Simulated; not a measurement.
# Point defect Ge interstitial in an ordered model of ordered Si6Ge2 alloy

Computed with PBE, PAW (plane waves to 420 eV). Cell: 64 sites, 2×2×2 repeats of a cell of 8 atoms; final energies on a 2×2×2 shifted mesh. Site at the start: void with 4Si nearest, no. 1. Charged cells carry a point-charge image correction with potential alignment at far atoms. Dielectric constants: PBE linear response of the host. Host gap at this level: 0.38 eV. Finite-size and sampling errors can reach tenths of an eV here. PBE underestimates the host's gap, which shifts levels and can delocalise carriers. Spin–orbit coupling is left out. Each state is the lowest found from its start.

The name describes the start; the neighbours show where the atoms ended.

Charges with a result: +2, +1, 0, −1. Others weren't obtained, and one of them could lie lower, also by skipping a charge.

```tsv
charge	moment (μB)	largest move off a lattice site (Å)	neighbours of the last Ge atom of the defect at the end (Å)	image correction with alignment (eV)
+2	not spin-polarised	0.13	Si 2.54, Si 2.54, Si 2.54, Si 2.54	0.88
+1†	fractional	0.14	Si 2.55, Si 2.55, Si 2.55, Si 2.55	0.34
0†	not spin-polarised	0.14	Si 2.56, Si 2.56, Si 2.56, Si 2.56	0.00
−1†	0.9	0.15	Si 2.56, Si 2.56, Si 2.56, Si 2.56	-0.13
```

† Not settled in this cell, so no level is given: charge +1: fractional moment, carriers not clearly localised, level within 0.1 eV of a band edge or past it; charge 0: carriers not clearly localised, level within 0.1 eV of a band edge or past it; charge −1: carriers not clearly localised, level within 0.1 eV of a band edge or past it.

All charges started from this one tetrahedral void. Split and hexagonal interstitials aren't compared here and can lie lower, above all for the neutral charge.

Flagged in the runs: a host whose relaxation on this sampling wasn't shown to rest.
